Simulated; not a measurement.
## MoS2: strain along the normal

MoS2 (2H layered, P6_3/mmc, 16.336 Å³/atom at rest, c along z) under an equal strain ε in the (0001) plane with the normal axis free, as in a coherent film. PBEsol-D3(BJ) in a plane-wave DFT program (PAW, default set), 420 eV, 12×12×3 Γ-centred mesh, Fermi-Dirac smearing 0.05 eV; ions are relaxed within the symmetry of each cell.

Here s stands for strain and y for normal strain.

```
strain (%)  normal strain (%)
----------  -----------------
-1.20                    0.41
-0.60                    0.20
0.00                     0.00
0.60                    -0.21
1.20                    -0.41
3.00                        ?
```

Taking a straight line for y over the 5 complete rows: Means: s 0, y -0.002. About the means, the sum of products is -1.2300 and the sum of squares of s is 3.6000; the slope is their ratio. Least squares gives y = -0.002 - 0.3417·s. Residuals (row less fit): 0.002, -0.003, 0.002, -0.003, 0.002; standard error 0.003 (degrees of freedom: 3). The slope, -0.34 ± 0.00, is the elastic response of the normal axis, −2C13/C33.

What does the fit predict for y at s = 3.00, and how far is the calculated value from it?

y = -0.002 - 0.3417 × 3.0 = -1.027%. The calculation gives -0.99%, 0.037% above the prediction (2.6 % of the range of y in the table). The row lies outside the fitted rows, so this is an extrapolation. The fitted rows scatter only by rounding.

One order more, fitted to all 11 runs of the series, follows each within 0.01, so the miss is the next term of a smooth law. Rows are the converged runs of the series near zero and its far end; series whose fitted rows scatter by over a few per cent of the range, as at a crossing or softening among them, aren't shown in this form. Most that stay on the fit to the last digits aren't either.
